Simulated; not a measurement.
The starting structures come from a database of crystals and need not be the phases stable at ambient conditions.

 Where the default PAW files enter, the runs use the earlier of the program's two default sets.

Inside the gap of an insulator the Bloch states are evanescent, with a wavenumber k + iκ along the transport direction.

Data:

```
CELL_PARAMETERS angstrom
      3.78621     0.00000     0.00000
      0.00000     6.21461     0.00000
      1.89311     0.00000     3.27895
ATOMIC_POSITIONS crystal
  Al 0.33333 0.99993 0.33333
  Al 0.66667 0.49993 0.66667
  P  0.33333 0.62507 0.33333
  P  0.66667 0.12507 0.66667
```

Space group of this cell: P6_3mc, wurtzite. The cell is strained (all lengths scaled by 0.98); by PBEsol its mean pressure is 5.8 GPa.

Transport runs along the normal of the first two printed cell vectors, the (100) plane of the conventional cell.

The gap is the functional's own, uncorrected, and κ follows it; spin-orbit coupling is left out. Mid-gap values are interpolated between the computed energies.

Estimate the band gap and the smallest decay constant κ at mid-gap that PBEsol returns for this system.

Gap 1.76 eV on a 10×6×10 mesh; κ = 0.178 1/Å, at the zone edge, (0.5, 0) in the plane's reciprocal vectors, with the zone centre close behind.
